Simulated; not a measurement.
Starting geometry of a relaxation of a model of amorphous Si$_{20}$P$_{4}$O$_{50}$, as a machine-learned potential (CHGNet) left it. It is a model cell: composition and starting density were chosen by hand, and all elements were melted together.

```
O25P2Si10
1.0
   10.28565     0.00000     0.00000
    0.00000    10.28565     0.00000
    0.00000     0.00000    10.28565
Si P O
20 4 50
Direct
  0.15566   0.03164   0.52320
  0.52623   0.97691   0.75722
  0.42721   0.81187   0.98274
  0.03688   0.81163   0.67017
  0.60256   0.25574   0.81481
  0.81343   0.50342   0.09965
  0.12063   0.56317   0.50857
  0.24326   0.32468   0.60877
  0.75468   0.79122   0.79933
  0.26957   0.56318   0.08392
  0.40117   0.56335   0.56576
  0.36546   0.43363   0.82233
  0.02840   0.14680   0.27629
  0.41503   0.87242   0.50929
  0.54638   0.88292   0.23430
  0.03749   0.44024   0.25818
  0.88030   0.79409   0.07172
  0.54643   0.61401   0.13107
  0.87058   0.30169   0.89083
  0.14425   0.82762   0.93380
  0.80260   0.33417   0.61569
  0.02335   0.06885   0.99895
  0.68938   0.60432   0.58860
  0.80387   0.98101   0.29630
  0.11919   0.42702   0.59291
  0.87585   0.87453   0.21134
  0.67968   0.66312   0.73377
  0.14246   0.99164   0.93351
  0.65296   0.49804   0.11575
  0.56364   0.52419   0.55862
  0.76992   0.78068   0.95690
  0.79347   0.48855   0.61364
  0.72799   0.23539   0.91266
  0.08509   0.29303   0.29301
  0.14695   0.78316   0.78553
  0.67241   0.92234   0.77323
  0.51454   0.68074   0.98713
  0.29272   0.48310   0.95481
  0.99609   0.20655   0.93611
  0.27498   0.31661   0.76610
  0.86377   0.44499   0.95816
  0.79984   0.95682   0.43618
  0.27249   0.74868   0.00986
  0.36840   0.39185   0.53809
  0.08745   0.10067   0.13198
  0.66630   0.28307   0.66885
  0.03183   0.77354   0.02477
  0.44437   0.72741   0.55753
  0.42519   0.88698   0.84623
  0.36964   0.55929   0.72727
  0.26440   0.91918   0.50994
  0.05399   0.69178   0.57161
  0.89906   0.31466   0.73537
  0.86105   0.64705   0.13310
  0.59520   0.73104   0.22510
  0.46255   0.90542   0.36181
  0.45631   0.90868   0.10349
  0.84689   0.27416   0.49469
  0.27019   0.59895   0.47214
  0.48637   0.97610   0.60678
  0.05160   0.96218   0.62162
  0.13978   0.51449   0.15399
  0.39737   0.56883   0.17604
  0.20669   0.17500   0.56838
  0.51079   0.37668   0.85875
  0.90339   0.98743   0.99521
  0.51805   0.12365   0.81477
  0.89666   0.80255   0.73791
  0.89175   0.41262   0.20228
  0.03327   0.53650   0.37971
  0.73597   0.69560   0.48997
  0.87116   0.11723   0.25726
  0.66548   0.98942   0.22433
  0.08939   0.04990   0.38074
```

Level of theory: PBE, scalar-relativistic without spin-orbit coupling (plane waves to 420 eV, PAW). Sampling: the zone centre alone; Fermi-Dirac width 0.02 eV; no spin polarisation. The cell may change its volume and shape.

Neighbours within Si-Si 2.60 Å, Si-P 2.55 Å, Si-O 2.10 Å, P-P 2.50 Å, P-O 2.08 Å, O-O 1.58 Å count as bonded. Two cations that share two anions don't count as bonded, nor two that share one unless they lie closer than Si-Si 2.38 Å, Si-P 2.33 Å, P-P 2.29 Å.

Question: What does the relaxation do?

Answer: The energy falls by 10 meV/atom in 18 steps, and the largest force component goes from 0.40 to 0.024 eV/Å. The calculation finished and met its thresholds. The volume changes by +1.9 %, to 1108.4 Å³ (the energy change holds a step of up to some meV/atom where a fresh plane-wave basis is taken at the new cell). Stress components of up to 0.0 GPa stay. Mean coordination at one set of cut-offs (metal atoms count anions alone where O, N, F or Cl are present): Si 4.05 to 4.10, P 4.00 to 4.00, O 1.94 to 1.96. A later run seeded with moments lost them.

Question: Which 6 atoms move most, and how (Å, apart from the cell's own change and a common shift)?

Answer: 
```csv
atom,dx,dy,dz
O58,0.19,-0.40,0.36
O60,-0.39,0.05,0.19
O36,-0.18,-0.15,-0.24
O54,-0.24,0.17,-0.16
O51,-0.02,-0.08,-0.32
O56,0.22,0.14,0.18
```
